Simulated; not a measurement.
Worked example: relaxation of the atoms of HfB₂ (AlB₂ type, P6/mmm, 3 atoms in the cell; the displaced start has only P6mm).

Method of the run: PBE, PAW files (plane waves).

The change in words: one atom moved by 0.15 angstrom; relax: default → atoms; relax.f_tol: default → 0.05 eV/Å. Reference geometry:
```xyz
3
Lattice="1.5747 -2.7275 0.0000 1.5747 2.7275 0.0000 0.0000 0.0000 3.4904" Properties=species:S:1:pos:R:3 pbc="T T T"
Hf     0.0000     0.0000     0.0000
B      1.5747     0.9092     1.7452
B      1.5747    -0.9092     1.7452
```

Reference input (self-consistent single point, DFT, PBE, plane waves, PAW files): basis.ecutwfc = 420 eV; kpoints.mp_grid.grid = 12 12 10; hamiltonian.xc = pbe; hamiltonian.pseudopotentials = {kind: paw} (the program's default PAW files); scf.occupations.method = gaussian; scf.occupations.width = 0.1 eV. This run's input differs from it in these lines:

Input:
```diff
@@ -7,5 +7,5 @@
   atoms:
-    - { symbol: Hf, position_ang: [0.000000, 0.000000, 0.000000] }
-    - { symbol: B, position_ang: [1.574710, 0.909159, 1.745220] }
-    - { symbol: B, position_ang: [1.574710, -0.909159, 1.745220] }
+    - { symbol: Hf, position_ang: [0.000000, 0.000000, 0.150002] }
+    - { symbol: B, position_ang: [1.574710, 0.909161, 1.745220] }
+    - { symbol: B, position_ang: [1.574710, -0.909161, 1.745220] }
 basis:
@@ -19,2 +19,4 @@
   occupations: { method: gaussian, width: 0.1 }
+relax:
+  f_tol: 0.05
 output:
```

Log, with long lists cut:

```
   [... SCF lines of the steps left out ...]
relax step   1: F+E_penalty+E_count = -16036.89038283 eV  Δ(F+E_penalty+E_count) = +0.000e0 eV  max|allowed force component| = 2.329e0 eV/Å  Δτ_max = 0.0000 Å  (7 SCF iters, dr2 threshold 6.25e-5 eV, accepted)
relax step   2: F+E_penalty+E_count = -16037.05832977 eV  Δ(F+E_penalty+E_count) = -1.679e-1 eV  max|allowed force component| = 3.577e-1 eV/Å  Δτ_max = 0.1158 Å  (6 SCF iters, dr2 threshold 1.00e-4 eV, accepted)
relax step   3: F+E_penalty+E_count = -16037.06258294 eV  Δ(F+E_penalty+E_count) = -4.253e-3 eV  max|allowed force component| = 2.795e-3 eV/Å  Δτ_max = 0.0160 Å  (5 SCF iters, dr2 threshold 8.00e-6 eV, accepted)
relax step   4: F+E_penalty+E_count = -16037.06258295 eV  Δ(F+E_penalty+E_count) = -8.808e-9 eV  max|allowed force component| = 3.005e-3 eV/Å  Δτ_max = 0.0000 Å  (2 SCF iters, accepted)
the relaxation is at rest under the 12 symmetry operations that the run kept from its start: a minimum is not shown …
Stability not checked: this state was not tested for a lower state beside it, because too few of the mixer's solves of this state at the end of the SCF gave a …
Free energy (F): -16037.062583 eV
Internal energy: -16037.060677 eV  (E = F + TS)
E sigma→0 (E₀):  -16037.061630 eV
Entropy (-TS):   -0.001906 eV (-0.635 meV/atom)
Fermi energy:    19.160941 eV
--- Forces (eV/Å), atoms counted from 1 ---
  atom   1  Hf     0.00000000     0.00000000    -0.00299789
   [... lines left out ...]
  F+E_penalty+E_count = -16037.06258295 eV   max|allowed force component| = 3.005e-3 eV/Å
  atoms:
    - { symbol: Hf, position: [-3.805006477093406e-34, -3.805006477093406e-34, 0.014362694502555343] }
    - { symbol: B, position: [0.33333333333333326, 0.6666666666666666, 0.5143062015964319] }
    - { symbol: B, position: [0.6666666666666666, 0.33333333333333326, 0.5143062015964319] }
```

The run converged. 

Summary of the result:
- Free energy E − TS (on the zero of these files): -16037.0626 eV
- Fermi level (on the code's own zero): 19.16 eV
- Pressure: -0.91 GPa
- Largest force (vector length): 0.003 eV/Å
- Relaxation steps: 4

The starting cell has typed, rounded lattice constants, without a prior relaxation at this level. Its lattice was rescaled by up to half a per cent. For this run, on top of that: one atom moved by 0.15 angstrom. The relaxation keeps the symmetry of its start, so its end need not be a minimum. The program's pressure includes its estimate of the finite-basis (Pulay) stress.
